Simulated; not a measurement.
A periodic model of zinc-blende BP, B vacancy: The frame is taken from a snapshot of dynamics held at 250 K (mean kinetic temperature of the stretch 247 K), run with the CHGNet potential and a short-range wall. The name is that of the starting crystal, which the dynamics can distort; the cell is held at a set size, which can lie a per cent or two off the relaxed lattice, and any defect was built in by hand and is neutral. The stretch lasted under a few ps.

```xyz
63
Lattice="9.0551 0.0000 0.0000 0.0000 9.0551 0.0000 0.0000 0.0000 9.0551" Properties=species:S:1:pos:R:3 pbc="T T T"
B      0.1304     0.1008     0.0616
P      1.0724     1.1820     3.2828
P      1.0499     3.3367     1.4209
B      2.3252     0.0713     2.2406
P      3.5391     1.1839     1.1016
B      2.1216     2.2185     0.1058
P      3.4792     3.4363     3.4145
B      9.0309     0.0679     4.3985
P      1.0635     1.2267     7.9381
B      9.0209     2.2718     6.7196
P      1.0942     3.3616     5.6360
B      2.2312     0.0895     6.8235
P      3.3487     1.0996     5.7170
B      2.3415     2.2679     4.4758
P      3.4235     3.3180     7.9265
B      8.9758     4.3796     0.1540
P      1.2310     5.7517     3.4112
B      0.1508     6.8615     2.2143
P      1.3026     8.0061     1.1318
B      2.2689     4.4615     2.2555
P      3.4243     5.5927     1.1024
B      2.3241     6.7276     0.0260
P      3.3617     7.9774     3.4134
B      8.9910     4.5748     4.3548
P      1.1435     5.4338     8.0138
B      0.0513     6.7784     6.7783
P      1.0767     8.1162     5.6639
B      2.2844     4.2995     6.7508
P      3.3398     5.6917     5.7565
B      2.1133     6.8880     4.6392
P      3.2918     7.8327     7.8902
B      4.3859     8.8916     0.0657
P      5.6883     1.0368     3.4524
B      4.6583     2.2268     2.3454
P      5.7442     3.2796     1.1307
B      6.8831     0.0902     2.1492
P      8.0396     1.2311     1.0640
B      6.8363     2.2495     8.8965
P      7.8945     3.2895     3.2925
B      4.4704     9.0425     4.6984
P      5.5987     1.0773     8.0539
B      4.5765     2.2007     6.8841
P      5.6948     3.2903     5.6909
B      6.8196     0.1050     6.8572
P      7.9777     1.1181     5.6157
B      6.8159     2.2761     4.4976
P      7.9908     3.4254     7.8886
B      4.5097     4.5015     9.0169
P      5.5191     5.6900     3.4296
B      4.5049     6.8522     2.2220
P      5.6979     7.9532     1.1084
B      6.6993     4.6503     2.1802
P      7.9601     5.6669     1.0636
B      6.6883     6.8054     8.8656
P      7.9007     7.9335     3.3802
B      4.4369     4.4653     4.6917
P      5.6590     5.6479     7.8279
B      4.4749     6.7745     6.7492
P      5.6701     7.9945     5.7096
B      6.8193     4.4461     6.7603
P      7.8888     5.7865     5.5380
B      6.6039     6.8483     4.4684
P      7.8428     7.9194     7.8822
```

Method: PBE, scalar-relativistic without spin-orbit coupling (plane waves to 420 eV, PAW). Sampling: a 2×2×2 Γ-centred mesh; Fermi-Dirac width 0.01 eV; collinear spin, started from moments on atoms next to the defect (it ended at a net 0.2 μB; no other start was tried, so the spin state can be metastable).

**Question.** What static pressure (without the ions' kinetic part) does the frame have on this sampling and cutoff?

**Answer.** 2.14 GPa

**Question.** What forces act on the atoms?

**Answer.** 
```tsv
atom	Fx	Fy	Fz
B1	-1.26	-1.62	-0.66
P2	1.64	0.73	-0.10
P3	-0.17	-1.24	-1.80
B4	0.44	0.61	0.60
P5	-2.67	-0.46	1.28
B6	1.93	1.27	0.20
P7	-0.75	-1.28	-0.28
B8	-0.20	-0.34	0.99
P9	0.95	-0.77	-0.55
B10	0.61	0.12	0.68
P11	0.22	0.36	-2.06
B12	-0.66	-0.71	0.60
P13	0.94	1.72	-0.17
B14	-1.53	-0.41	0.28
P15	-0.82	0.12	0.79
B16	1.34	0.43	-0.72
P17	-1.55	-1.40	-0.77
B18	-1.38	-0.29	0.21
P19	-1.46	-0.92	-0.70
B20	1.25	1.75	1.15
P21	0.11	0.61	0.55
B22	-1.44	-0.67	-0.43
P23	0.16	-0.45	0.75
B24	0.60	-0.43	1.09
P25	0.03	1.65	-0.73
B26	-0.83	0.25	0.19
P27	-0.13	-1.77	0.40
B28	-0.26	2.47	1.25
P29	-1.27	-1.18	-1.36
B30	2.39	-0.24	-0.68
P31	0.84	0.92	0.05
B32	1.67	1.36	-1.04
P33	0.09	0.67	-0.05
B34	-0.61	0.38	-0.66
P35	-0.43	2.20	-0.74
B36	-0.38	-0.82	0.92
P37	-1.18	-0.22	0.83
B38	0.14	0.08	2.06
P39	0.10	2.23	-0.55
B40	0.49	-0.06	-2.33
P41	0.43	-0.67	-1.62
B42	-0.63	-0.44	-0.76
P43	-0.59	0.91	0.19
B44	-0.47	-0.89	-0.90
P45	-1.48	0.87	0.16
B46	-0.14	-1.14	0.24
P47	-1.21	-0.89	-0.28
B48	0.92	-0.65	0.13
P49	0.38	-0.79	-0.44
B50	-0.23	-0.69	0.74
P51	-0.45	-1.02	-0.07
B52	0.77	-1.27	0.93
P53	-1.13	1.36	0.81
B54	1.33	0.08	2.47
P55	0.20	-0.10	-1.46
B56	1.27	1.18	-1.10
P57	-0.96	-1.27	0.22
B58	1.08	0.76	0.89
P59	-0.62	-0.71	0.37
B60	0.20	1.89	-0.60
P61	-0.07	-1.84	0.78
B62	2.04	0.34	0.47
P63	2.36	0.31	0.37
```
(forces in eV/Å)
